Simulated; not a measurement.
# WO3: pressure series

Base system: WO3 (space group P6/mmm, No. 191).

```xyz
12
Lattice="7.4423 0.0000 0.0000 -3.7211 6.4452 0.0000 0.0000 0.0000 3.8261" Properties=species:S:1:pos:R:3 pbc="T T T"
W      1.8606     3.2226     0.0000
W     -1.8606     3.2226     0.0000
W      3.7211     0.0000     0.0000
O      0.0000     2.7652     0.0000
O      3.7211     3.6800     0.0000
O      5.0475     1.3826     0.0000
O     -1.3264     5.0626     0.0000
O      1.3264     5.0626     0.0000
O      2.3947     1.3826     0.0000
O     -1.8606     3.2226     1.9130
O      3.7211     0.0000     1.9130
O      1.8606     3.2226     1.9130
```

Cell and atoms are relaxed at each pressure.

Method: PBE, scalar-relativistic without spin-orbit coupling.

Two rows of this table had their results exchanged by mistake.

```csv
pressure,volume per atom (Å³),shortest distance (Å),band gap
pressure −2 GPa,15.47,1.919,0.64 eV
pressure −1 GPa,15.38,1.916,0.65 eV
pressure 0.3 GPa,15.27,1.912,0.66 eV
pressure 0.7 GPa,15.23,1.911,0.66 eV
pressure 1.5 GPa,15.17,1.909,0.67 eV
pressure 3 GPa,14.51,1.886,0.72 eV
pressure 7.5 GPa,14.69,1.893,0.70 eV
pressure 10 GPa,15.04,1.904,0.68 eV
```

### Question
Which two?

### Answer
The rows for pressure 3 GPa and pressure 10 GPa: the volume has to fall steadily with pressure, so 15.04 Å³ belongs to pressure 3 GPa and 14.51 Å³ to pressure 10 GPa.

With W present, leaving out spin-orbit coupling can change the band edges. Load acts through the strain it causes; cell and atoms are relaxed under it. Stability against distortions was not tested. Competing high-pressure phases were not computed.
